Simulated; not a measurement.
Start of a relaxation of Au-slab on HfN(111), Hf-ended-slab (a run towards one local minimum of the spacing) (the planes next to the gap being Hf below and Au above; layers strained to one cell):

```xyz
37
Lattice="5.4954 0.0000 0.0000 -2.7477 4.7591 0.0000 0.0000 0.0000 35.5730" Properties=species:S:1:pos:R:3 pbc="T T T"
Hf     0.9159     1.5864     9.0000
Hf     0.9159     4.7591     9.0000
Hf    -1.8318     3.1727     9.0000
N     -0.9159     4.7591    10.3048
N      1.8318     3.1727    10.3048
N     -0.9159     1.5864    10.3048
Hf     0.0000     0.0000    11.6096
Hf     0.0000     3.1727    11.6096
Hf     2.7477     1.5864    11.6096
N      0.9159     1.5864    12.9144
N      0.9159     4.7591    12.9144
N     -1.8318     3.1727    12.9144
Hf    -0.9159     4.7591    14.2192
Hf     1.8318     3.1727    14.2192
Hf    -0.9159     1.5864    14.2192
N      0.0000     0.0000    15.5240
N      0.0000     3.1727    15.5240
N      2.7477     1.5864    15.5240
Hf     0.9159     1.5864    16.8288
Hf     0.9159     4.7591    16.8288
Hf    -1.8318     3.1727    16.8288
Au     1.3738     0.7932    19.4714
Au     0.0000     3.1727    19.4714
Au     4.1215     0.7932    19.4714
Au     2.7477     3.1727    19.4714
Au     1.3738     2.3796    21.8385
Au     0.0000     4.7591    21.8385
Au    -1.3738     2.3796    21.8385
Au    -2.7477     4.7591    21.8385
Au     2.7477     1.5864    24.2056
Au     1.3738     3.9659    24.2056
Au     0.0000     1.5864    24.2056
Au    -1.3738     3.9659    24.2056
Au     1.3738     0.7932    26.5728
Au     0.0000     3.1727    26.5728
Au     4.1215     0.7932    26.5728
Au     2.7477     3.1727    26.5728
```

Level of theory: PBE+D3(BJ) (plane waves to 420 eV, PAW). No spin–orbit coupling. Its k-point mesh 7×7×1, Fermi–Dirac width 0.05 eV. A dipole correction is on.

Held fixed: the whole cell; x and y of atoms 30, 31, 32, 33, 34, 35, 36, 37 are held; free forces relaxed under 0.02 eV/Å.

**Question.** What does it relax into, and how much energy is released?

**Answer.** The energy falls by 1.610 eV, and the end has space group P3, which the start had and the run cannot lower; the largest move of an atom within the cell is 0.502 Å (Au23).

```xyz
37
Lattice="5.4954 0.0000 0.0000 -2.7477 4.7591 0.0000 0.0000 0.0000 35.5730" Properties=species:S:1:pos:R:3 pbc="T T T"
Hf     0.9158     1.5867     8.9428
Hf     0.9157     4.7589     8.9428
Hf    -1.8315     3.1727     8.9428
N     -0.9158     4.7591    10.2430
N      1.8318     3.1727    10.2430
N     -0.9159     1.5864    10.2430
Hf     0.0000     0.0000    11.4942
Hf     0.0000     3.1728    11.4989
Hf     2.7477     1.5864    11.4948
N      0.9146     1.5882    12.8523
N      0.9150     4.7571    12.8523
N     -1.8296     3.1730    12.8523
Hf    -0.9192     4.7647    14.2024
Hf     1.8383     3.1728    14.2024
Hf    -0.9191     1.5807    14.2024
N      0.0000     0.0000    15.4740
N      0.0000     3.1728    15.4267
N      2.7477     1.5864    15.4741
Hf     0.9026     1.6075    16.7499
Hf     0.9042     4.7371    16.7499
Hf    -1.8068     3.1736    16.7499
Au     1.4149     0.7207    19.2921
Au     0.0000     3.1728    18.9690
Au     4.1638     0.8649    19.2921
Au     2.6644     3.1735    19.2921
Au     1.3650     2.3786    21.8056
Au     0.0052     4.7520    21.8056
Au    -1.3703     2.3877    21.8056
Au    -2.7477     4.7591    21.8610
Au     2.7477     1.5864    24.3849
Au     1.3738     3.9659    24.3941
Au     0.0000     1.5864    24.3941
Au    -1.3738     3.9659    24.3941
Au     1.3738     0.7932    27.0069
Au     0.0000     3.1728    27.0109
Au     4.1215     0.7932    27.0069
Au     2.7477     3.1728    27.0069
```
